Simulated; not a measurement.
rock salt MgO, (001) cell, strained to TiC (held in plane at the lattice of TiC): strain +1.87 and +1.87 % in plane, -1.19 % along the normal after relaxing.

```xyz
4
Lattice="3.0641 0.0000 0.0000 0.0000 3.0641 0.0000 0.0000 0.0000 4.2031" Properties=species:S:1:pos:R:3 pbc="T T T"
Mg     0.0000     0.0000     0.0000
O      1.5320     1.5320     0.0000
Mg     1.5320     1.5320     2.1015
O      0.0000     0.0000     2.1015
```

Levels used, each named beside its values: PBE (plane waves to 420 eV, PAW); HSE06 (plane waves to 420 eV, PAW). Geometries and values that name no level are of the first. No spin–orbit coupling; PBE gaps are too small against experiment. Its k-point mesh 10×10×8, Fermi–Dirac width 0.01 eV. HSE06 ran on meshes of its own (7×7×5); its edges and gaps are taken over the mesh and over extra points off it, mostly where PBE has its edges.

All levels ran on one geometry.

| level | mesh | gap (eV) | valence edge over the mean potential (eV) | conduction edge (eV) |
|---|---|---|---|---|
| PBE | 10×10×8 | 4.20 | 4.67 | 8.88 |
| HSE06 | 7×7×5 | 5.88 | 3.45 | 9.33 |
